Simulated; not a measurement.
The starting structures come from a database of crystals and need not be the phases stable at ambient conditions.

By PBEsol, the system below comes out a metal.

The ballistic (Sharvin) conductance counts the channels at the Fermi level: G/A = (e²/h) × channels of both spins per area.

```
Co2Ge
1.0
    5.01505     0.00000     0.00000
    0.00000     6.93735     0.00000
    0.00000     3.46867     2.00264
Co Ge
4 2
Direct
  0.75000   0.33333   0.00000
  0.25000   0.66667   0.00000
  0.50000   0.00000   0.00000
  0.00000   0.00000   0.00000
  0.75000   0.66667   0.00000
  0.25000   0.33333   0.00000
```

Space group of this cell: P6_3/mmc. The cell is taken as given; by PBEsol its mean pressure is -9.5 GPa.

Signs of the converged moments (0: under 0.4 μB), in the order of the atoms: 0 0 0 0 0 0.

The current flows along the normal of the first two printed cell vectors, the (110) plane of the conventional cell. No spin-orbit coupling; the value is a mean over 0.1 eV about the Fermi level. The run is spin-polarised; it started from ferromagnetic moments on Co, lost them and converged to a non-magnetic state, which was not compared with other magnetic orders.

Give the ballistic conductance per area that PBEsol yields.

0.66 × 10¹⁵ S/m² for both spins.
